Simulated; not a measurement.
Start from MgO in the rock salt structure (space group Fm-3m, No. 225; a = 4.254 Å).

(Cell as relaxed with PBE.)

Levels (PAW, earlier PAW set): PBE (420 eV, spin-orbit coupling left out); r2SCAN (500 eV, no spin-orbit coupling).

Each level relaxes its own structure.

| base | PBE | r2SCAN |
|---|---|---|
| volume per atom | 9.63 Å³ | 9.31 Å³ |
| lattice parameter a | 4.254 Å | 4.208 Å |
| band gap | 4.46 eV | 5.68 eV |

The change: every Mg is replaced by Mn, then cell and atoms are relaxed.

```json
[
 {"quantity": "largest site moment", "PBE": "4.04 μB", "r2SCAN": "4.27 μB"},
 {"quantity": "shortest interatomic distance", "PBE": "2.221 Å", "r2SCAN": "2.226 Å"}
]
```

PBE's largest site moment lies 0.23 μB below r2SCAN's; PBE's shortest interatomic distance lies 0.0043 Å below r2SCAN's (0.2 %). Neither level is exact; r2SCAN is the comparison here, not a measurement.

MnO was run on an 18×18×18 k-mesh with PBE and on a 13×13×13 k-mesh with r2SCAN. Whether these cells are dynamically stable was not tested. No Hubbard U is applied and the magnetic state is the run's own (MnO ferromagnetic); other magnetic orders, which need larger cells, were not tried and can change the gap. In its common phase, real MnO is an antiferromagnetic insulator at low temperature.
